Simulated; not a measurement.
## LiAlO2 (R-3m, No. 166, 4 atoms in the cell; start mp-8001; a measured phase of this formula has another space group)

Computed with r²SCAN+rVV10 (plane waves, PAW).

Run with plane-wave cutoff 560 eV, 14×14×14 k mesh, Fermi–Dirac smearing 0.01 eV, scalar-relativistic PAW data made under PBE.

Cell (relaxed at this level):

```cif
data_Al3Li3O6
_chemical_formula_sum 'Li3 Al3 O6'
_space_group_name_H-M_alt 'R-3m :H'
_space_group_IT_number 166
_space_group_name_Hall '-R 3 2"'
_cell_length_a 2.79102
_cell_length_b 2.79102
_cell_length_c 14.09875
_cell_angle_alpha 90.000
_cell_angle_beta 90.000
_cell_angle_gamma 120.000
loop_
_atom_site_label
_atom_site_type_symbol
_atom_site_symmetry_multiplicity
_atom_site_Wyckoff_symbol
_atom_site_fract_x
_atom_site_fract_y
_atom_site_fract_z
_atom_site_occupancy
Li1 Li 3 a 0.00000 0.00000 0.00000 1
Al1 Al 3 b 0.00000 0.00000 0.50000 1
O1 O 6 c 0.00000 0.00000 0.23877 1
```
(The calculation used a cell of 4 atoms; values per cell refer to that cell.)

- band gap = 7.51 eV (indirect)
- smallest direct gap on the k points sampled = 7.65 eV

A start named mp-… is a Materials Project structure, which need not be a measured phase.
